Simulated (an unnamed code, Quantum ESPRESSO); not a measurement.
**Code comparison for LaAl₃Au (I4mm, 5 atoms in the cell)**

Self-consistent single point.

```
LaAl3Au
1.0
   -2.19956     2.19956     5.50630
    2.19956    -2.19956     5.50630
    2.19956     2.19956    -5.50630
La Al Au
1 3 1
Direct
  0.98908   0.98908   0.00000
  0.39835   0.39835   0.00000
  0.25027   0.75027   0.50000
  0.75027   0.25027   0.50000
  0.62802   0.62802   0.00000
```

Shared settings, as the unnamed code writes them: kpoints.mp_grid.grid = 5 5 5; scf.occupations.method = fermi_dirac; scf.occupations.width = 0.0073 Ry. Potentials and cutoffs stand in the table.

```csv
code,model,pressure (GPa),largest force (eV/Å),cutoff
Quantum ESPRESSO,"PBEsol, GBRV 1.5 ultrasoft (PBESOL) pseudopotentials",-3.69,0.124,40 Ry
unnamed code,"PBEsol, PAW files made with PBE",-3.60,0.128,default
```

Size of the force on each atom (eV/Å): Sizes of forces hide their directions.

| code | La1 | Al2 | Al3 | Al4 | Au5 |
|---|---|---|---|---|---|
| Quantum ESPRESSO | 0.124 | 0.103 | 0.112 | 0.112 | 0.002 |
| unnamed code | 0.117 | 0.128 | 0.120 | 0.120 | 0.005 |

On the unnamed code's run: spin-orbit coupling is off.

The spread over the programs that give each value: pressure within 0.09 GPa; largest force within 0.004 eV/Å, though it sits on La1 in Quantum ESPRESSO and on Al2 in the unnamed code, so this isn't agreement atom by atom.

The unnamed code's pressure is given at a fixed set of plane waves, as the other plane-wave codes print theirs.

On the base mesh (9 9 9) the same programs gave: the unnamed code pressure -3.60 GPa; Quantum ESPRESSO pressure -3.69 GPa. The forces are not converged at 5 5 5: on 9 9 9 the force on La1 is only 0.033 eV/Å in the unnamed code and 0.039 eV/Å in Quantum ESPRESSO, a change far larger than the difference between the codes.

The starting cell comes from a database of computed structures (which also holds hypothetical and non-ambient phases and stackings), without a prior relaxation at this level. Its lattice was rescaled by a random factor within 2.5 % of one.

Keys are those of the unnamed code.
